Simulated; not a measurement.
Input:

```yaml
crystal:
  lattice:
    - [-0.03950, 2.92730, 2.92730]
    - [2.92730, -0.03950, 2.92730]
    - [2.92730, 2.92730, -0.03950]
  atoms:
    - { symbol: Ge, position: [0.00000, 0.00000, 0.00000] }
    - { symbol: Te, position: [0.50000, 0.50000, 0.50000] }
```

Level of theory: PBEsol with spin-orbit coupling, rigid bands (plane waves, PAW). Condition of this run: uniaxial stress along [111] of 1 GPa (compression positive) (the target of the relaxation). Cell: cell and atoms relaxed with PBEsol, then loaded as said. This is the centrosymmetric rocksalt-type phase of GeTe, slightly strained by the load, with the atoms held by symmetry, not the polar rhombohedral ground state.

Is this a good metal at this level?

No. No gap is resolved, and few carriers conduct, as in a semimetal or a zero-gap semiconductor. N(E_F) = 0.0177 states/eV a cell at 300 K and the Drude plasma energy along the best axis is 0.47 eV, against 9 to 13 eV for Cu, Ag and Al at such levels.
